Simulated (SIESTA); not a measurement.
**Input and output of a self-consistent single point for La₂O₃ (P1, 5 atoms in the cell) (SIESTA)**

Method: GGA PBE, numerical atomic orbitals DZP, PseudoDojo PBE standard norm-conserving potentials (rewritten from UPF to PSML) (SIESTA).

The input file:

```
# files in the folder: La.psml O.psml (PseudoDojo PBE standard)
SystemName  La2O3
SystemLabel la2o3

NumberOfAtoms                5
NumberOfSpecies              2
%block ChemicalSpeciesLabel
  1 57 La
  2 8 O
%endblock ChemicalSpeciesLabel
LatticeConstant              3.930780 Ang
%block LatticeVectors
     1.000000000    0.000000000    0.000000000
    -0.500000000    0.866025318    0.000000000
     0.000000000    0.000000000    1.554894957
%endblock LatticeVectors
AtomicCoordinatesFormat      Ang
%block AtomicCoordinatesAndAtomicSpecies
     1.958063026    1.142257402    4.627528480  1
    -0.014532094    2.233867786    1.506290078  1
     1.984847361    1.143802888    2.148050939  2
    -0.000919803    2.291513747    3.952005206  2
     0.003321509   -0.003131823   -0.009974702  2
%endblock AtomicCoordinatesAndAtomicSpecies

XC.functional                GGA
XC.authors                   PBE
PAO.BasisSize                DZP
PAO.EnergyShift              0.01 Ry
MeshCutoff                   350 Ry
%block kgrid.MonkhorstPack
    6   0   0  0.0
    0   6   0  0.0
    0   0   4  0.0
%endblock kgrid.MonkhorstPack
OccupationFunction           FD
ElectronicTemperature        232.09 K

MaxSCFIterations             150
SCF.Mixer.Method             Broyden
SCF.Mixer.Weight             0.25
SCF.Mixer.History            6
SCF.DM.Tolerance             1.0E-05
Diag.ParallelOverK           true
WriteForces                  true
```

The program printed (abridged):

```
reinit: Reading from file input.fdf

reinit: System Name: La2O3
reinit: System Label: la2o3

coor:   Atomic-coordinates input format  =     Cartesian coordinates
coor:                                          (in Angstroms)

siesta: Atomic coordinates (Bohr) and species
siesta:      3.70020   2.15855   8.74476  1        1
siesta:     -0.02746   4.22140   2.84648  1        2
siesta:      3.75082   2.16147   4.05923  2        3
siesta:     -0.00174   4.33033   7.46821  2        4
siesta:      0.00628  -0.00592  -0.01885  2        5

siesta: System type = bulk

initatomlists: Number of atoms, orbitals, and projectors:      5    77   103

siesta: ******************** Simulation parameters ****************************
redata: Spin configuration                          = none
redata: Time-Reversal Symmetry                      = T
redata: Number of Atomic Species                    =        2
redata: Mesh Cutoff                                 =   350.0000 Ry
redata: Net charge of the system                    =     0.0000 |e|
redata: Min. number of SCF Iter                     =        0
redata: Max. number of SCF Iter                     =      150
redata: SCF convergence failure will abort job
redata: SCF mix quantity                            = Hamiltonian
redata: Mix DM or H after convergence               =   F
redata: Recompute H after scf cycle                 =   F
redata: Mix DM in first SCF step                    =   T
redata: No kicks to SCF
redata: DM Mixing Weight for Kicks                  =     0.5000
redata: Require Harris convergence for SCF          =   F
redata: Harris energy tolerance for SCF             =     0.000100 eV
redata: Require DM convergence for SCF              =   T
redata: DM tolerance for SCF                        =     0.000010
redata: Require EDM convergence for SCF             =   F
redata: EDM tolerance for SCF                       =     0.001000 eV
redata: Require H convergence for SCF               =   T
redata: Hamiltonian tolerance for SCF               =     0.001000 eV
redata: Require (free) Energy convergence for SCF   =   F
redata: (free) Energy tolerance for SCF             =     0.000100 eV
redata: Using DFT-D3 dispersion                     =   F
redata: Using Saved Data (generic)                  =   F
redata: Method of Calculation                       = Diagonalization
redata: Electronic Temperature                      =   232.0900 K
redata: Number of TDED substeps                     =        3
redata: Dynamics option                             = Single-point calculation
redata: Save all siesta data in one NC              =   F
redata: ***********************************************************************

%block SCF.Mixers
  Broyden
%endblock SCF.Mixers

%block SCF.Mixer.Broyden
  # Mixing method
  method broyden

  # Mixing options
  weight 0.2500
  weight.linear 0.2500
  weight.prime 0.2500
  history 6
%endblock SCF.Mixer.Broyden

DM_history_depth set to one: no extrapolation allowed by default for geometry relaxation
Size of DM history Fstack: 1
Total number of electrons:    40.000000
Total ionic charge:    40.000000

* ProcessorY, Blocksize:    1  64

* Orbital distribution balance (max,min):    77    77

k-point displ. along   1 input, could be:     0.00    0.50
k-point displ. along   2 input, could be:     0.00    0.50
k-point displ. along   3 input, could be:     0.00    0.50
 Kpoints in:           96 . Kpoints trimmed:           89

siesta: k-grid: Number of k-points = 89
siesta: k-points from Monkhorst-Pack grid
siesta: k-cutoff (effective) =    11.792 Ang
siesta: k-point supercell and displacements
siesta: k-grid:     6     0     0      0.000
siesta: k-grid:     0     6     0      0.000
siesta: k-grid:     0     0     4      0.000

diag: Algorithm                                     = D&C
diag: Parallel over k                               =   F
diag: Use parallel 2D distribution                  =   F
diag: Parallel block-size                           = 64
diag: Parallel distribution                         =     1 x     1
diag: Used triangular part                          = Lower
diag: Absolute tolerance                            =  0.100E-15
diag: Orthogonalization factor                      =  0.100E-05
diag: Memory factor                                 =  1.0000

superc: Internal auxiliary supercell:     7 x     7 x     3  =     147
superc: Number of atoms, orbitals, and projectors:    735  11319  15141

                        Single-point calculation

superc: Internal auxiliary supercell:     7 x     7 x     3  =     147
superc: Number of atoms, orbitals, and projectors:    735  11319  15141

outcell: Unit cell vectors (Ang):
        3.930780    0.000000    0.000000
       -1.965390    3.404155    0.000000
        0.000000    0.000000    6.111950

outcell: Cell vector modules (Ang)   :    3.930780    3.930780    6.111950
outcell: Cell angles (23,13,12) (deg):     90.0000     90.0000    120.0000
outcell: Cell volume (Ang**3)        :     81.7839
new_DM -- step:     1
Initializing Density Matrix...

Attempting to read DM from file... Failed...
DM filled with atomic data:

InitMesh: MESH = 40 x 40 x 72 = 115200
InitMesh: Mesh cutoff (required, used) =   350.000   381.596 Ry

stepf: Fermi-Dirac step function

        iscf     Eharris(eV)        E_KS(eV)     FreeEng(eV)     dDmax    Ef(eV) dHmax(eV)
   scf:    1    -3243.701102    -3260.156068    -3260.156068  1.780263 -7.041639 10.485697
   scf:    2    -3270.926419    -3267.328094    -3267.328094  0.153270 -5.601557  1.732338
   scf:    3    -3267.660390    -3267.591274    -3267.591274  0.046011 -5.935602  0.463931
   scf:    4    -3267.620255    -3267.611717    -3267.611717  0.034439 -6.183448  0.239863
   scf:    5    -3267.586376    -3267.607660    -3267.607660  0.013835 -6.279404  0.371417
   scf:    6    -3267.618673    -3267.613818    -3267.613818  0.002652 -6.274284  0.197834
   [... 2 lines left out ...]
   scf:    9    -3267.616533    -3267.616533    -3267.616533  0.000180 -6.244747  0.000239
   scf:   10    -3267.616533    -3267.616533    -3267.616533  0.000022 -6.244625  0.000087
   scf:   11    -3267.616533    -3267.616533    -3267.616533  0.000014 -6.244631  0.000070
   scf:   12    -3267.616533    -3267.616533    -3267.616533  0.000011 -6.244633  0.000053
   scf:   13    -3267.616533    -3267.616533    -3267.616533  0.000008 -6.244637  0.000038

SCF Convergence by DM+H criterion
max |DM_out - DM_in|         :     0.0000083288
max |H_out - H_in|      (eV) :     0.0000376313
SCF cycle converged after 13 iterations

Using DM_out to compute the final energy and forces

siesta: E_KS(eV) =            -3267.6165

siesta: E_KS - E_eggbox =     -3267.6165

siesta: Atomic forces (eV/Ang):
     1    0.067103    0.072643   -0.118383
     2    0.312467    0.430055   -0.076781
     3   -0.367752   -0.352013    0.317172
     4   -0.025427   -0.205436   -0.160908
     5    0.019219    0.057163    0.026774
   Tot    0.005610    0.002413   -0.012126
   Max    0.430055
   Res    0.222878    sqrt( Sum f_i^2 / 3N )
   Max    0.430055    constrained

Stress tensor Voigt[x,y,z,yz,xz,xy] (kbar):      -52.17      -39.47      -30.55        3.90        3.29       -6.16
(Free)E + p*V (eV/cell)    -3265.5374
Target enthalpy (eV/cell)    -3267.6165

siesta: Program's energy decomposition (eV):
siesta: Ebs     =      -714.824806
siesta: Eions   =      4694.989245
siesta: Ena     =       851.697068
siesta: Ekin    =      1348.208278
siesta: Enl     =         8.123956
siesta: Eso     =         0.000000
siesta: Edftu   =         0.000000
siesta: DEna    =        17.667280
siesta: DUscf   =         2.196126
siesta: DUext   =         0.000000
siesta: Ex      =      -740.315380
siesta: Ec      =       -60.204616
siesta: Exc     =      -800.519996
siesta: Eharris =     -3267.616533
siesta: Etot    =     -3267.616533
siesta: FreeEng =     -3267.616533

siesta: Atomic forces (eV/Ang):
siesta:      1    0.067103    0.072643   -0.118383
siesta:      2    0.312467    0.430055   -0.076781
siesta:      3   -0.367752   -0.352013    0.317172
siesta:      4   -0.025427   -0.205436   -0.160908
siesta:      5    0.019219    0.057163    0.026774
siesta: ----------------------------------------
siesta:    Tot    0.005610    0.002413   -0.012126

siesta: Stress tensor (static) (eV/Ang**3):
siesta:    -0.032562   -0.003842    0.002052
siesta:    -0.003842   -0.024636    0.002431
siesta:     0.002052    0.002431   -0.019067

siesta: Cell volume =         81.783908 Ang**3

siesta: Pressure (static):
siesta:                Solid            Molecule  Units
siesta:           0.00027688          0.00032257  Ry/Bohr**3
siesta:           0.02542169          0.02961690  eV/Ang**3
siesta:          40.73004276         47.45150112  kBar
```

The run converged in 13 iterations.

The starting cell comes from a database of computed structures (which also holds hypothetical and non-ambient phases and stackings), without a prior relaxation at this level. Its atoms were displaced at random from the sites of space group no. 164. Values carry the incompleteness of an atom-centred basis. With a pressure of about 4 GPa the cell is away from its equilibrium volume at this level.

Cost on one core of a shared machine: roughly 60 s.
